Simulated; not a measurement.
**KI, response to strain**

Start from KI in the rock salt structure (space group Fm-3m, No. 225; a = 7.006 Å). Axes: x, y, z lie along the cube axes.

Strains are applied to the cell and any free atomic positions relax; under biaxial strain the out-of-plane vector relaxes too.

Calculations: PBEsol, PAW, 420 eV (spin-orbit coupling left out).

```tsv
biaxial strain, plane normal [111], relaxed out of plane (%)	out-of-plane strain (%)
0	0.00
0.42	?
0.83	-0.94
1.25	-1.44
1.67	-1.95
2.08	-2.46
2.5	-2.98
```

Question: Fit ε⊥ = −νε + γε² (strains in %) to the rows shown and predict the withheld row.

Answer: Least squares on the printed values gives ν = 1.11 (the biaxial Poisson response) and γ = -0.033 (largest residual 0.01 %); this predicts -0.47 %, and the run gives -0.45 %, 0.02 higher.

Whether these cells are dynamically stable was not tested.
